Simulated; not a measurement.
Structure of molten C₄₈B₁₂ (periodic cell): The frame is taken from the liquid, at a set temperature of 3600 K (mean kinetic temperature of the stretch 3948 K), run with the CHGNet potential and a short-range wall. The volume is set by the preparation, not predicted. It is a model cell: composition and starting density were chosen by hand, and all elements were melted together. Levels lie close to the Fermi energy in this frame, and no moments were tried. The stretch lasted under a few ps.

```yaml
crystal:
  lattice:
    - [8.23498, 0.00000, 0.00000]
    - [0.00000, 8.23498, 0.00000]
    - [0.00000, 0.00000, 8.23498]
  atoms:
    - { symbol: C, position: [0.12409, 0.66102, 0.76748] }
    - { symbol: C, position: [0.51990, 0.67249, 0.39308] }
    - { symbol: C, position: [0.65823, 0.58622, 0.35900] }
    - { symbol: C, position: [0.62768, 0.24782, 0.54974] }
    - { symbol: C, position: [0.11841, 0.32622, 0.28456] }
    - { symbol: C, position: [0.68150, 0.16858, 0.07019] }
    - { symbol: C, position: [0.03841, 0.09322, 0.55641] }
    - { symbol: C, position: [0.61408, 0.94361, 0.66913] }
    - { symbol: C, position: [0.41280, 0.83974, 0.33609] }
    - { symbol: C, position: [0.07884, 0.21145, 0.66398] }
    - { symbol: C, position: [0.41680, 0.29700, 0.20221] }
    - { symbol: C, position: [0.72321, 0.16759, 0.42005] }
    - { symbol: C, position: [0.36209, 0.63357, 0.97253] }
    - { symbol: C, position: [0.47625, 0.44558, 0.78940] }
    - { symbol: C, position: [0.66108, 0.33882, 0.06423] }
    - { symbol: C, position: [0.88377, 0.58590, 0.83805] }
    - { symbol: C, position: [0.15745, 0.11652, 0.04671] }
    - { symbol: C, position: [0.95281, 0.86283, 0.81794] }
    - { symbol: C, position: [0.87079, 0.74248, 0.40072] }
    - { symbol: C, position: [0.92409, 0.83098, 0.52580] }
    - { symbol: C, position: [0.81848, 0.57883, 0.33847] }
    - { symbol: C, position: [0.79789, 0.04212, 0.34344] }
    - { symbol: C, position: [0.51016, 0.82493, 0.66208] }
    - { symbol: C, position: [0.22794, 0.19867, 0.21863] }
    - { symbol: C, position: [0.57876, 0.02613, 0.06204] }
    - { symbol: C, position: [0.83187, 0.74949, 0.84476] }
    - { symbol: C, position: [0.16772, 0.33993, 0.60824] }
    - { symbol: C, position: [0.70716, 0.86112, 0.11385] }
    - { symbol: C, position: [0.47738, 0.49390, 0.96234] }
    - { symbol: C, position: [0.69200, 0.31930, 0.72478] }
    - { symbol: C, position: [0.20649, 0.52461, 0.85308] }
    - { symbol: C, position: [0.61305, 0.90772, 0.82195] }
    - { symbol: C, position: [0.24497, 0.96017, 0.03553] }
    - { symbol: C, position: [0.88581, 0.47645, 0.17239] }
    - { symbol: C, position: [0.85202, 0.40239, 0.81545] }
    - { symbol: C, position: [0.20559, 0.84443, 0.55563] }
    - { symbol: C, position: [0.71189, 0.82851, 0.92097] }
    - { symbol: C, position: [0.82861, 0.99251, 0.15782] }
    - { symbol: C, position: [0.04533, 0.37948, 0.13159] }
    - { symbol: C, position: [0.04261, 0.92519, 0.62387] }
    - { symbol: C, position: [0.08354, 0.27779, 0.98085] }
    - { symbol: C, position: [0.95594, 0.28318, 0.87291] }
    - { symbol: C, position: [0.41296, 0.98250, 0.01646] }
    - { symbol: C, position: [0.42854, 0.55760, 0.60465] }
    - { symbol: C, position: [0.14912, 0.41392, 0.44135] }
    - { symbol: C, position: [0.37394, 0.13403, 0.33836] }
    - { symbol: C, position: [0.85290, 0.10225, 0.03704] }
    - { symbol: C, position: [0.48940, 0.37692, 0.07545] }
    - { symbol: B, position: [0.25815, 0.56771, 0.48986] }
    - { symbol: B, position: [0.37002, 0.83820, 0.13994] }
    - { symbol: B, position: [0.35288, 0.76514, 0.63687] }
    - { symbol: B, position: [0.27605, 0.73724, 0.83803] }
    - { symbol: B, position: [0.29432, 0.40591, 0.75178] }
    - { symbol: B, position: [0.01222, 0.00719, 0.98601] }
    - { symbol: B, position: [0.07810, 0.72362, 0.59593] }
    - { symbol: B, position: [0.90233, 0.01002, 0.48378] }
    - { symbol: B, position: [0.86728, 0.80156, 0.21940] }
    - { symbol: B, position: [0.56340, 0.24287, 0.38430] }
    - { symbol: B, position: [0.33527, 0.98417, 0.41332] }
    - { symbol: B, position: [0.81139, 0.48426, 0.01728] }
```

Computed with PBE, scalar-relativistic without spin-orbit coupling (plane waves to 420 eV, PAW). Sampling: one k-point at (1/4, 1/4, 1/4); Fermi-Dirac width 0.1 eV; no spin polarisation. One k-point is coarse where levels lie close to the Fermi energy, as here: forces can move by some tenths of an eV/Å on a denser mesh.

### Question
What static pressure (without the ions' kinetic part) does the frame have on this sampling and cutoff?

### Answer
-1.55 GPa

### Question
Give the DFT forces beside those of the CHGNet potential, and the mean absolute difference of the components.

### Answer

```csv
atom,Fx,Fy,Fz,Fx CHGNet,Fy CHGNet,Fz CHGNet
C1,-1.50,-2.57,1.97,-2.14,-1.34,0.87
C2,0.18,0.24,-0.60,-0.82,0.31,-0.62
C3,-3.97,1.68,0.43,-4.56,2.09,-0.06
C4,4.77,1.64,4.20,4.02,1.00,5.39
C5,0.97,1.21,-1.83,1.19,0.12,-0.55
C6,2.56,1.26,-3.32,1.83,0.34,-3.02
C7,-0.63,0.22,2.91,0.20,0.56,3.11
C8,0.67,1.93,-4.02,0.89,1.68,-2.07
C9,2.55,-4.76,-2.75,2.77,-5.44,-2.32
C10,-1.09,0.53,-0.25,-0.63,0.49,-0.13
C11,-2.97,-2.34,2.51,-2.54,-1.74,2.80
C12,-1.01,0.40,-1.20,-1.47,0.36,-0.71
C13,-1.18,0.32,0.52,-0.23,-0.55,0.36
C14,2.48,-2.09,-3.07,2.29,-0.37,-3.16
C15,0.01,-1.33,-0.55,-0.06,-0.52,-0.43
C16,-1.41,-2.30,0.76,-0.71,-2.77,1.90
C17,-0.52,2.42,2.30,0.21,1.27,1.52
C18,4.29,3.94,1.34,4.21,4.69,0.70
C19,0.66,-1.58,-4.57,0.54,-1.24,-4.90
C20,-0.59,-3.60,0.60,-1.05,-3.19,0.42
C21,1.13,-1.86,-1.73,2.34,-1.61,-1.45
C22,0.59,1.38,-1.80,0.75,1.13,-0.46
C23,0.82,2.78,-0.53,2.22,2.31,0.71
C24,3.19,1.49,2.61,3.58,0.75,1.69
C25,-3.13,-0.68,-0.41,-1.56,-0.20,1.73
C26,3.82,-3.60,-1.72,1.71,-3.09,-1.56
C27,1.37,1.36,-0.59,0.95,0.45,-0.52
C28,-0.89,0.98,-4.10,-1.23,1.83,-4.14
C29,-3.23,5.31,-3.02,-2.70,4.00,-2.15
C30,-3.40,1.25,-2.47,-3.26,1.11,-2.69
C31,-1.02,3.65,0.94,0.28,4.15,1.29
C32,-0.53,0.30,3.83,-0.33,-0.49,0.66
C33,3.08,0.36,-2.42,1.19,-0.38,-0.77
C34,4.08,1.39,2.66,3.38,0.37,3.11
C35,-2.07,1.07,-1.21,-3.65,2.20,-0.90
C36,3.14,2.98,-1.70,1.87,4.05,-1.66
C37,-1.96,-0.21,5.62,-2.57,0.05,4.40
C38,2.85,-2.47,6.42,1.13,-4.02,5.71
C39,-1.96,0.90,4.80,-2.66,1.70,3.29
C40,0.31,-0.41,2.15,1.87,-0.87,2.63
C41,0.11,1.70,2.47,-0.80,1.23,2.39
C42,2.53,-0.63,-3.09,3.31,-1.77,-3.26
C43,4.10,-1.07,2.12,2.71,0.00,1.23
C44,-2.82,1.64,-0.33,-1.93,0.71,1.18
C45,1.87,-0.69,0.79,1.30,-0.18,0.32
C46,-1.43,4.00,-2.81,0.13,5.09,-2.16
C47,-2.52,0.65,-0.64,-0.93,0.77,-0.25
C48,3.12,-1.87,2.64,2.72,-1.44,1.58
B49,1.75,-2.07,1.13,0.61,-0.92,0.35
B50,-1.13,-1.42,-0.20,-0.42,-0.85,-0.76
B51,-0.56,-1.94,2.17,-1.33,-3.64,0.50
B52,1.58,-0.41,1.56,0.18,-1.40,1.92
B53,-0.32,-0.85,-2.94,0.06,-1.10,-3.02
B54,-2.65,-1.23,-1.32,-2.43,-0.60,-1.77
B55,-1.28,-1.88,-0.85,-0.08,-1.27,0.02
B56,0.06,0.05,-0.62,-0.76,0.23,-1.12
B57,-2.44,1.05,0.05,-1.38,2.07,-0.58
B58,-5.61,0.43,-1.68,-4.39,-0.24,-3.34
B59,-0.65,-4.88,1.68,-1.29,-4.64,2.44
B60,-4.17,-1.81,-2.84,-2.53,-1.25,-3.69
```
(forces in eV/Å)
Mean absolute difference 0.740 eV/Å against an r.m.s. DFT component of 2.32 eV/Å.
